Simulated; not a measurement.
# How far PBE and r2SCAN part for Ge2Sb2Te5, pressure 30 GPa

Consider Ge₂Sb₂Te₅ (space group P-3m1, No. 164; a = 4.294 Å, c = 17.636 Å).

(Cell as relaxed with PBE.)

Levels (PAW, earlier PAW set): PBE (420 eV, no spin-orbit coupling); r2SCAN (500 eV, spin-orbit coupling left out).

Each level relaxes its own structure.

```
base                      PBE    r2SCAN
-------------------  --------  --------
volume per atom      31.28 Å³  30.87 Å³
lattice parameter a   4.294 Å   4.267 Å
band gap              0.53 eV   0.52 eV
```

Modification: cell and atoms relaxed at a pressure of 30 GPa.

```json
[
 {"quantity": "shortest interatomic distance", "PBE": "2.680 Å", "r2SCAN": "…"},
 {"quantity": "c/a ratio", "PBE": "4.590", "r2SCAN": "…"},
 {"quantity": "band gap", "PBE": "zero", "r2SCAN": "…"}
]
```

Q: What does r2SCAN give?

A: 
- shortest interatomic distance, r2SCAN: 2.674 Å
- c/a ratio, r2SCAN: 4.484
- band gap, r2SCAN: zero

PBE's shortest interatomic distance lies 0.006 Å above r2SCAN's (0.2 %); PBE's c/a ratio lies 0.106 above r2SCAN's; the two agree on the band gap. Neither level is exact; r2SCAN is the comparison here, not a measurement.

The mesh was chosen for an insulator and is coarse for the gapless case. Spin-orbit coupling, missing from the scalar runs, can matter with Sb and Te. Load acts through the strain it causes; cell and atoms are relaxed under it. Whether these cells are dynamically stable was not tested. Competing high-pressure phases were not computed. All final runs are without spin polarisation.
